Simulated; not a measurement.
Consider CdS in the wurtzite structure (space group P6_3mc, No. 186; a = 4.123 Å, c = 6.711 Å). Axes: x lies along a and z along c of the hexagonal cell.

Perturbation: tensor shear ε_xy = −1.10 % (engineering shear γ = -0.0220), atoms relaxed at fixed cell.

Levels (PAW): PBEsol (420 eV, no spin-orbit coupling); r2SCAN (500 eV, no SOC); HSE06 (420 eV, no spin-orbit coupling).

At the geometry relaxed with PBEsol, these levels gave the following band gaps, in shuffled order: (a) 2.22 eV, (b) 1.05 eV, (c) 1.66 eV.

Problem. Match each gap to its level.

Solution. (a) HSE06; (b) PBEsol; (c) r2SCAN.

Single points use the geometry relaxed with PBEsol. The cells carry an imposed strain or load. Stability against distortions was not tested.
